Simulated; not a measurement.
Consider the following.

```
CELL_PARAMETERS angstrom
      3.89054     0.00000     0.00000
      0.00000     3.89054     0.00000
      1.94527    -1.94527     2.69159
ATOMIC_POSITIONS crystal
  K  0.00000 0.00000 0.00000
  F  0.50000 0.50000 0.00000
```

No spin polarisation.

Level of theory: PBE, without spin-orbit coupling. k-mesh 11×11×11 (Γ-centred); smearing 0.05 eV (Fermi–Dirac).

Predict the in-plane stress and gap character.

The mean in-plane stress (compression positive) is -0.9 GPa and the gap character comes out as direct at Γ.

The cells carry an imposed strain or load. Stability against distortions was not tested. The cell was made from KF in the rock salt structure (space group Fm-3m, No. 225) by this change: biaxial strain +1.50 %, plane normal [001], relaxed out of plane.
